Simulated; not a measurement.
For ZrB (Fm-3m, No. 225, 2 atoms in the cell; start COD 9008776), PBEsol (plane waves, PAW) gives:

```
Item                       Result
-------------------  ------------
lattice parameter a       4.862 Å
bulk modulus B0           170 GPa
cohesive energy      7.14 eV/atom
```

Problem. What does r²SCAN (plane waves, PAW) give for the same quantities?

Solution. 
- lattice constant a: 4.912 Å (increases by 1.0 %)
- bulk modulus: 163 GPa (drops by 4.1 %)
- cohesive energy: 6.38 eV/atom (decreases by 0.76 eV/atom)

Changes are worked out from the printed values.

Unless a cell is named, each level is at its own relaxed cell (PBEsol 14.37, r²SCAN 14.81 Å³/atom).

Caveats: the PBEsol cohesive energy is taken against a free Zr atom with four unpaired electrons, whereas the real atom's ground state has two; the bulk modulus is −V dP/dV from two relaxed cells at ±2 % in volume (PBEsol, r²SCAN); the relaxation could not lower the start's symmetry, so the cell can be a saddle point above a distorted one (PBEsol, r²SCAN). The program's density-functional and Hartree–Fock values are scalar-relativistic unless marked +SOC, with PAW data made under PBE.
